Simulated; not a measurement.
Results of G0W0@PBEsol+SOC (plane waves, hard PAW, contour deformation, complete-basis limit, spin–orbit shift from PBEsol) for KSnF3 (model structure, started from the CsGeCl3 type, R3m, No. 160, 5 atoms in the cell).

Numerical settings: largest k mesh 4×4×4 (not extrapolated in the mesh).

Cell (relaxed with PBEsol):

KSnF₃ is taken in the trigonal space group R3m, hexagonal axes (No. 160), Pearson symbol hR5. Cell: a = b = 6.9969 Å, c = 7.0892 Å, α = β = 90.00°, γ = 120.00°. K on 3a sees 3 F at 2.663 Å (trigonal pyramidal). Sn on 3a is coordinated by 3 F at 2.117 Å and 3 F at 2.627 Å. F on 9b is coordinated by 1 Sn at 2.117 Å and 1 Sn at 2.627 Å and 1 K at 2.663 Å (no clear gap to further neighbours). (Neighbours: up to the widest gap in distance over summed covalent radii, below 1.35, at either atom; cation-cation and far metal-metal contacts left out.)
(The calculation used a cell of 5 atoms; values per cell refer to that cell.)

Task: What does this level give for the band gap?

Result: 
* **band gap**: 5.77 eV

Note: filled d or f shells below the valence bands can shift G0W0 gaps through exchange with them, which wasn't tested here; spin–orbit coupling enters as the shift of the gap found with a semilocal functional; the relaxation could raise the start's symmetry but not lower it, so the cell can be a saddle point.

A model structure was made by putting elements into a prototype or built by hand; it is no filed structure, need not be a known phase, and can be a saddle point held by its symmetry.
